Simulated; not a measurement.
Effect of ↑↑↑↓↓↓ start, q = (1/2, 1/2, 1/2), 8 atoms on Ni3Ge

The reference is Ni3Ge in the Cu3Au type structure (space group Pm-3m, No. 221; a = 3.525 Å; non-magnetic; a cell from a computed database, its experimental status unchecked).

It is then changed as follows: the moments start antiparallel in the pattern ↑↑↑↓↓↓ in a 8-atom cell (cell doubled with q = (1/2, 1/2, 1/2) in the reciprocal basis of the base), and the cell is relaxed again.

Computed with PBEsol/PAW, no spin-orbit coupling, earlier PAW set. Γ-centred 12×12×12 mesh, Fermi–Dirac width 0.05 eV, for the changed cell.

```json
[
 {"quantity": "volume per atom", "base": "10.95 Å³", "changed": "10.95 Å³", "shift": "0.00 Å³"},
 {"quantity": "lattice parameter a", "base": "3.525 Å", "changed": "3.525 Å", "shift": "0.000 Å"},
 {"quantity": "space group (of the atoms, moments ignored)", "base": "Pm-3m (No. 221)", "changed": "Pm-3m (No. 221)", "shift": "–"},
 {"quantity": "shortest interatomic distance", "base": "2.493 Å", "changed": "2.493 Å", "shift": "0.000 Å"},
 {"quantity": "energy relative to the base (σ→0) (to 0.01 eV only: unlike meshes or grids)", "base": "0.00 eV/atom", "changed": "0.00 eV/atom", "shift": "0.00 eV/atom"},
 {"quantity": "band gap", "base": "zero", "changed": "zero", "shift": "–"}
]
```

Final structure:

```
Ni3Ge
1.0
    3.52535     0.00000     0.00000
    0.00000     3.52535     0.00000
    0.00000     0.00000     3.52535
Ni Ge
3 1
Direct
  0.00000   0.00000   0.50000
  0.00000   0.50000   0.00000
  0.50000   0.00000   0.00000
  0.50000   0.50000   0.50000
```

Cost of the whole job for the changed cell (relaxation, final SCF and bands): very roughly 16 core-minutes.

Stability against distortions was not tested. Seeded moments were not kept for ↑↑↑↓↓↓ start, q = (1/2, 1/2, 1/2), 8 atoms and the base. The final runs are not spin-polarised. The zero or small gap of Ni3Ge can change with the level of theory.
